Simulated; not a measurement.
```yaml
crystal:
  lattice:
    - [0.00000, 2.20159, 2.19058]
    - [2.20159, 0.00000, 2.19058]
    - [2.20159, 2.20159, 0.00000]
  atoms:
    - { symbol: Al, position: [0.00000, 0.00000, 0.00000] }
    - { symbol: N, position: [0.25000, 0.25000, 0.25000] }
```

No spin polarisation.

Calculations: PBE, PAW, 420 eV (no SOC). k-mesh 13×13×13 (Γ-centred); smearing 0.05 eV (Fermi–Dirac).

**Question.** What is the computed band gap?

**Answer.** 3.29 eV.

**Question.** Predict the pressure (mean of the normal stresses, compression positive).

**Answer.** 0.97 GPa.

The cells carry an imposed strain or load. Whether these cells are dynamically stable was not tested. The cell was made from AlN in the zinc blende structure (space group F-43m, No. 216) by this change: uniaxial strain ε_zz = −0.50 %. This is not the structure that AlN has at room temperature and ambient pressure.
